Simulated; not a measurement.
```
CELL_PARAMETERS angstrom
      0.00000     0.00000     5.71703
      5.84487     0.00000     0.00000
      0.00000     8.16721     0.00000
ATOMIC_POSITIONS crystal
  Ca 0.00812 0.54637 0.25000
  Sr 0.98889 0.46197 0.75000
  Sr 0.51111 0.96197 0.75000
  Ca 0.49188 0.04637 0.25000
  Zr 0.99888 0.00097 0.00500
  Zr 0.50112 0.50097 0.00500
  Zr 0.50112 0.50097 0.49500
  Zr 0.99888 0.00097 0.49500
  O  0.20337 0.29628 0.44469
  O  0.79391 0.70771 0.54087
  O  0.70609 0.20771 0.54087
  O  0.29663 0.79628 0.44469
  O  0.29663 0.79628 0.05531
  O  0.70609 0.20771 0.95913
  O  0.79391 0.70771 0.95913
  O  0.20337 0.29628 0.05531
  O  0.89687 0.96091 0.25000
  O  0.07863 0.02084 0.75000
  O  0.42137 0.52084 0.75000
  O  0.60313 0.46091 0.25000
```

Methods: PBE (plane waves to 420 eV, PAW); HSE06 (plane waves to 420 eV, PAW). Geometries and values that name no level are of the first. No spin–orbit coupling; PBE gaps are too small against experiment. Its k-point mesh 4×4×3, Fermi–Dirac width 0.01 eV. HSE06 ran on meshes of its own (3×3×2); its edges and gaps are taken over the mesh and over extra points off it, mostly where PBE has its edges.

Give the composition and order of this alloy cell, and its volume, bond lengths and gap.

A 20-atom cell of (Ca,Sr)ZrO3 started in the GdFeO3-type perovskite structure, site fractions Ca 0.500, Sr 0.500, short-range order +0.33 in the first shell of the mixed sites (0 is random, a negative value favours unlike neighbours), space group Pmc2_1 at the end, an ordered arrangement that its symmetry holds.
The volume per atom comes out as 13.65 Å³, the O–Zr bonds is 2.114 Å on average, from 2.097 to 2.135 (24) and the Ca–O bonds is 2.605 Å on average, from 2.369 to 2.834 (16). The Ca–Zr bonds is 3.522 Å on average, from 3.327 to 3.764 (16). The Sr–Zr bonds comes out as 3.568 Å on average, from 3.406 to 3.777 (16) and the PBE gap over the mesh and listed points off it comes out as 3.87 eV. The HSE06 gap (3×3×2 mesh) is 5.43 eV.
